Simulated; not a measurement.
**SrB3C3 (space group Pm-3n, No. 223; the carbon–boron clathrate, a known phase synthesised at high pressure)**

```xyz
14
Lattice="4.8427 0.0000 0.0000 0.0000 4.8427 0.0000 0.0000 0.0000 4.8427" Properties=species:S:1:pos:R:3 pbc="T T T"
Sr     2.4214     2.4214     2.4214
Sr     0.0000     0.0000     0.0000
B      1.2107     0.0000     2.4214
B      2.4214     1.2107     0.0000
B      2.4214     3.6321     0.0000
B      3.6321     0.0000     2.4214
B      0.0000     2.4214     3.6321
B      0.0000     2.4214     1.2107
C      1.2107     2.4214     0.0000
C      0.0000     1.2107     2.4214
C      0.0000     3.6321     2.4214
C      3.6321     2.4214     0.0000
C      2.4214     0.0000     3.6321
C      2.4214     0.0000     1.2107
```

All numbers come from PBEsol, PAW, 420 eV (without spin-orbit coupling). Settings: 8×8×8 k-points, 0.05 eV Fermi–Dirac smearing.

```json
{
 "volume_per_atom": "8.11 Å³",
 "density": "4.56 g/cm³",
 "band_gap": "zero",
 "total_energy": "-670.040 eV/atom (σ→0; compares only within this code and set-up)"
}
```

Stability against distortions was not tested. The final runs are not spin-polarised.
